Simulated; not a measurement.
A periodic model of amorphous silicon nitride (Si45N60):

```xyz
105
Lattice="10.6508 0.0000 0.0000 0.0000 10.6508 0.0000 0.0000 0.0000 10.6508" Properties=species:S:1:pos:R:3 pbc="T T T"
Si     4.3828     8.7621     8.4535
Si     8.3750     2.2222     8.0232
Si     1.3619     4.1968     2.5964
Si     3.9613     6.4815     6.7187
Si     9.9935     1.2690     5.4213
Si     4.9752     7.9265     0.6842
Si     9.2079     9.0016     5.8916
Si     6.6338     9.2773     4.3000
Si     9.6057    10.2748     2.1865
Si     1.7993    10.1446     9.3759
Si     7.8667     1.5918     3.1506
Si     1.8422     6.2218     4.3994
Si    10.3718     3.6619     9.4047
Si     2.0240     6.9810     1.3649
Si     1.2708    10.6464     6.5203
Si     8.4205     7.5067     8.3078
Si     8.7430     4.1171     1.5859
Si     5.4899     3.4388     4.2107
Si     1.2060     4.9961     7.0064
Si     7.6450     9.0133    10.1207
Si     6.0831     5.0886     1.5765
Si     9.5964     6.5281     5.6789
Si     5.0935     5.8700     9.2572
Si     7.1010     2.1495     5.8872
Si     1.5937    10.5676     4.0919
Si     2.2876     6.9857     9.1445
Si     3.3918    10.2698     1.5084
Si     4.9431     6.6961     3.5763
Si     2.9848     1.9261    10.1696
Si     5.1410     2.3419     1.1741
Si     7.2487     5.9249     4.0198
Si     3.7861     8.8431     5.4004
Si     2.3078     2.9077     4.6729
Si     6.9186     4.9002     6.9526
Si     2.7462     4.3664     0.0147
Si    10.4941     2.2263     2.5533
Si     2.3638     2.4224     7.8836
Si     4.4648     0.7686     3.7368
Si     6.7018     0.1276     1.0080
Si    10.5767     8.2265     3.1755
Si    10.3588     8.3296    10.6255
Si     7.7335     4.8288     9.4936
Si     9.7500     0.6380    10.3337
Si     5.3959     1.2301     8.8055
Si     6.7354    10.0659     7.3505
N      0.5676     5.8777     5.5713
N      5.6016     5.2567     4.1842
N     10.3147     3.9463     2.2681
N      3.9069     2.1327     8.6538
N      7.7379    10.4927     2.6751
N      0.0246     4.7125     8.1558
N      7.5899     6.0534     8.2641
N      9.6440     1.9841     9.1931
N      7.5447     3.6789     8.2210
N      6.2127     5.0522    10.4249
N      5.0597     7.5910     9.5801
N      3.4195     8.5012     1.2998
N      5.0368     6.5268     1.8024
N      7.6945     5.3716     2.3469
N      1.1220     7.2731    10.5133
N      6.8581     1.2201     7.5939
N      1.1851     1.2949     5.2634
N      3.3963     5.6924     9.8165
N      5.5277     3.5723     2.3164
N      2.0737     3.4540     6.5214
N      9.4649     7.6873     6.9864
N      8.1035     5.6213     5.5070
N      9.1028     4.4216    10.5001
N      1.4927     2.5217     3.0637
N      5.8801     1.4092    10.4835
N     10.3074     0.9760     1.3074
N      6.5389     1.7234     4.2772
N      6.4321     7.6040     3.9581
N      7.4690     8.9728     8.3890
N      4.0071     2.3364     4.4428
N      5.1531    10.2658     8.1769
N      8.8240     2.1205     6.3388
N      8.2202    10.5478    10.6506
N      2.6810     8.7240     8.8884
N      5.0130     0.6740     1.9875
N      2.7278     0.3097     0.0194
N      2.2932     4.6357     4.0066
N      1.2666     7.1378     2.9856
N      6.2863     3.6062     5.8693
N      3.6497     3.0090     0.6065
N      4.9812     9.8773     4.5505
N      2.2527     9.6319     5.4933
N      7.5219     9.6356     5.7670
N      1.7617     0.6839     8.0008
N     10.2040    10.3560     6.2511
N      4.4451     8.1451     6.8370
N      9.9032     8.6185     1.6226
N      8.0245     2.5697     1.8149
N      2.0433     5.1949     1.3294
N      2.3712     6.2904     7.4842
N      8.8828     7.7596     9.9724
N      2.9074     0.0988     3.0755
N      1.6745     3.0994     9.6200
N      6.2812     9.1044     0.6030
N      5.1854     5.5223     7.4891
N      0.1882     9.9210     3.4373
N      3.5194     7.0575     4.7737
N      9.5552     7.8771     4.5190
N      0.1530     9.8905     9.8505
N      9.4750     1.6076     3.8411
```

All values below come from PBE, scalar-relativistic without spin-orbit coupling (plane waves to 420 eV, PAW).

Preparation: random packing, a CHGNet melt and quench, and a DFT relaxation. N atoms were pushed apart under 1.9 Å during the dynamics, to hinder bonds among them. The hot cell started wider than the set density and was brought back towards it in steps. It is the lowest in DFT energy of 2 quenches. It is a model cell: composition and starting density were chosen by hand, and all elements were melted together. No dispersion term was used. A short ab initio anneal came between quench and relaxation. Its density started from a set value of 2.89 and ended at 2.89 g/cm³. The simulated quench (nominally 300 K/ps over its main leg) is rapid and tends to freeze in more defects than a deposited or slowly cooled glass has. A cell of this size samples the disorder only roughly. The volume was held where the preparation left it, at a PBE pressure of -5.2 GPa (tension). Stress components on the final sampling reach 6.2 GPa.

Cut-offs for bonds: Si-Si 2.60 Å, Si-N 2.20 Å, N-N 1.70 Å. Two cations that share two anions don't count as bonded, nor two that share one unless they lie closer than Si-Si 2.38 Å.

Q: Give the coordination numbers, mean bond lengths and angles.

A: 
The mean coordination of Si by anions comes out as 4.07 (1 with 3, 40 with 4, 4 with 5). The mean coordination of N is 3.05 (2 with 2, 53 with 3, 5 with 4), the mean Si-N bond is 1.791 Å (spread 0.082 Å, 183 counted) and the bond angle at Si is mean 108.8°, spread 15.2°. The bond angle at N comes out as mean 116.0°, spread 16.6°.

Q: Which atoms depart from the most common coordination of their element?

A: Si8 has 3 (N73 1.72 Å, N88 1.75 Å, N86 1.78 Å; N50 at 2.31 Å just beyond); Si18 has 5 (N47 1.82 Å, N84 1.85 Å, N75 1.86 Å, N64 1.90 Å, N72 2.01 Å); Si33 has 5 (N75 1.81 Å, N69 1.84 Å, N82 1.85 Å, N65 1.94 Å, N62 2.05 Å); Si34 has 5 (N84 1.80 Å, N54 1.87 Å, N52 1.87 Å, N100 1.92 Å, N67 2.00 Å); Si39 has 5 (N99 1.77 Å, N78 1.84 Å, N70 1.92 Å, N50 1.98 Å, N80 2.03 Å); N51 has 2 (Si13 1.66 Å, Si19 1.67 Å); N61 has 4 (Si45 1.83 Å, Si2 1.87 Å, Si44 1.90 Å, Si24 1.96 Å); N62 has 4 (Si15 1.81 Å, Si5 1.85 Å, Si25 1.85 Å, Si33 2.05 Å); N80 has 4 (Si38 1.84 Å, Si30 1.86 Å, Si27 1.99 Å, Si39 2.03 Å); N93 has 2 (Si11 1.66 Å, Si17 1.72 Å); N98 has 4 (Si29 1.84 Å, Si35 1.96 Å, Si37 1.99 Å, Si13 2.04 Å); N102 has 4 (Si28 1.90 Å, Si12 1.91 Å, Si32 1.91 Å, Si4 2.08 Å).

Q: List the pairs of like atoms that count as bonded by the rules above.

A: There are none by these rules.
